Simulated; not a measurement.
A 65-atom cell of Mg interstitial in bulk hexagonal BN (AA'), charge 0, off equilibrium (a step of a relaxation). Level of theory: PBE-D3(BJ), PAW (plane waves to 420 eV). 2×2×3 Γ-centred k-points, no spin polarisation. The relaxation began from host sites, with small random moves. Other starts of this defect can end lower.

```
65
Lattice="10.026 0.000 0.000 -5.013 8.683 0.000 0.000 0.000 6.621" Properties=species:S:1:pos:R:3 pbc="T T T"
B      0.043     1.469     1.744
B      1.207     0.759     4.885
N     -0.032     1.436     4.931
N      1.281     0.670     1.669
B     -1.218     3.599     1.748
B     -0.063     2.915     4.930
N     -1.293     3.633     4.922
N      0.064     2.872     1.758
B     -2.454     5.758     1.709
B     -1.288     5.088     4.919
N     -2.542     5.810     4.902
N     -1.213     5.046     1.727
B     -3.670     7.925     1.780
B     -2.509     7.247     4.891
N     -3.800     7.966     4.878
N     -2.476     7.223     1.726
B      2.554     1.429     1.661
B      3.719     0.748     4.891
N      2.494     1.455     4.879
N      3.803     0.696     1.703
B      1.294     3.603     1.735
B      2.471     2.924     4.901
N      1.218     3.640     4.914
N      2.545     2.878     1.707
B      0.048     5.769     1.734
B      1.215     5.088     4.923
N     -0.040     5.808     4.923
N      1.292     5.040     1.736
B     -1.208     7.937     1.708
B     -0.038     7.255     4.912
N     -1.286     7.983     4.903
N      0.043     7.214     1.719
B      5.050     1.427     1.717
B      6.222     0.747     4.918
N      4.972     1.478     4.904
N      6.300     0.701     1.725
B      3.804     3.597     1.712
B      4.971     2.912     4.903
N      3.718     3.643     4.905
N      5.050     2.870     1.707
B      2.542     5.766     1.722
B      3.718     5.085     4.907
N      2.469     5.811     4.912
N      3.795     5.040     1.719
B      1.286     7.942     1.718
B      2.438     7.264     4.915
N      1.214     7.979     4.911
N      2.532     7.191     1.728
B      7.580     1.447     1.728
B      8.710     0.786     4.833
N      7.466     1.454     4.906
N      8.777     0.705     1.718
B      6.299     3.593     1.715
B      7.467     2.924     4.923
N      6.226     3.644     4.908
N      7.557     2.875     1.730
B      5.066     5.753     1.677
B      6.221     5.083     4.901
N      4.964     5.777     4.890
N      6.302     5.042     1.704
B      3.811     7.907     1.767
B      4.970     7.262     4.872
N      3.740     8.009     4.935
N      5.047     7.247     1.681
Mg    -0.029     0.005    -0.051
```

Question: Which atoms (counted from 1) feel the largest forces, and how much energy is released by the end of this relaxation?

Answer: 
| atom | Fx | Fy | Fz | size (eV/Å) |
|---|---|---|---|---|
| B2 | 2.68 | -0.21 | -0.83 | 2.81 |
| B62 | -0.02 | -2.64 | -0.86 | 2.78 |
| B61 | -2.70 | 0.52 | 0.31 | 2.77 |
| N52 | 2.44 | -0.40 | -0.07 | 2.48 |
| B49 | -2.35 | -0.54 | 0.09 | 2.42 |
| N16 | 1.82 | -1.38 | -0.15 | 2.29 |
Relaxation lowers the energy by 4.73 eV.
